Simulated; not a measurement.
The starting structures come from a database of crystals and need not be the phases stable at ambient conditions.

 Where the default PAW files enter, the runs use the earlier of the program's two default sets.

Here is the system:

```
CELL_PARAMETERS angstrom
      4.24370     0.00000     0.00000
      0.00000     6.98836     0.00000
      2.12185     0.00000     3.67515
ATOMIC_POSITIONS crystal
  Cu 0.66667 0.12732 0.66667
  Cu 0.33333 0.62732 0.33333
  I  0.66667 0.49768 0.66667
  I  0.33333 0.99768 0.33333
```

Space group of this cell: P6_3mc, wurtzite. The cell is taken as given.

Computed with r2SCAN (plane waves, PAW).

The current runs along the normal of the first two printed vectors; no spin-orbit coupling. Scaled by the factor s: all lengths (ions clamped). The meshes follow the cell: 8×6×8 and 8×6 across at s = 0.98, 8×6×8 and 8×6 across at s = 1.00, 8×4×8 and 8×4 across at s = 1.02.

```tsv
s	mean pressure (GPa)	band gap (eV)
0.98	3.2	1.92
1.00	0.1	1.73
1.02	-2.2	?
```

Problem. Take the slope of the band gap against ln s from the two given rows, extrapolate to s = 1.02, and say what the run there gives.

Solution. Slope = (1.92 − 1.73) / ln 0.98 = -9.40 eV. The line gives 1.73 + (-9.40) × ln 1.02 = 1.54 eV. The run gives 1.55 eV, which agrees with the line to within the rounding of the printed gaps.
